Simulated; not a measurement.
Start of a relaxation of (SiC)3/(GaN)1 wurtzite (11-20) superlattice on GaN (SiC held in this type, which need not be the stable form):

```
CELL_PARAMETERS angstrom
      5.57390     0.00000     0.00000
      0.00000     5.24372     0.00000
      0.00000     0.00000     6.11880
ATOMIC_POSITIONS crystal
  Si 0.00000 0.00000 0.00000
  C  0.00000 0.37600 0.00000
  Si 0.66667 0.50000 0.00000
  C  0.66667 0.87600 0.00000
  Si 0.50000 0.00000 0.24568
  C  0.50000 0.37600 0.24568
  Si 0.16667 0.50000 0.24568
  C  0.16667 0.87600 0.24568
  Si 0.00000 0.00000 0.49135
  C  0.00000 0.37600 0.49135
  Si 0.66667 0.50000 0.49135
  C  0.66667 0.87600 0.49135
  Ga 0.50000 0.00000 0.74568
  N  0.50000 0.37600 0.74568
  Ga 0.16667 0.50000 0.74568
  N  0.16667 0.87600 0.74568
```

Level of theory: PBE (plane waves to 420 eV, PAW). Scalar-relativistic, without spin–orbit coupling. Its k-point mesh 4×5×4, Fermi–Dirac width 0.01 eV.

Held fixed: cell quantities a, b, angles; free forces relaxed under 0.02 eV/Å.

**Question.** What does it relax into, and how much energy is released?

**Answer.** The energy falls by 0.899 eV, and the end has space group Pmc2_1, which the start had and the run cannot lower.

```
CELL_PARAMETERS angstrom
      5.57390     0.00000     0.00000
      0.00000     5.24372     0.00000
      0.00000     0.00000     6.16313
ATOMIC_POSITIONS crystal
  Si 0.99562 0.00170 0.99965
  C  0.98914 0.36699 0.00611
  Si 0.67105 0.50170 0.99965
  C  0.67753 0.86699 0.00611
  Si 0.50416 0.99378 0.24568
  C  0.49212 0.36901 0.24568
  Si 0.16251 0.49378 0.24568
  C  0.17455 0.86901 0.24568
  Si 0.99562 0.00170 0.49171
  C  0.98914 0.36699 0.48524
  Si 0.67105 0.50170 0.49171
  C  0.67753 0.86699 0.48524
  Ga 0.50644 0.00244 0.74568
  N  0.52145 0.40139 0.74568
  Ga 0.16023 0.50244 0.74568
  N  0.14522 0.90139 0.74568
```
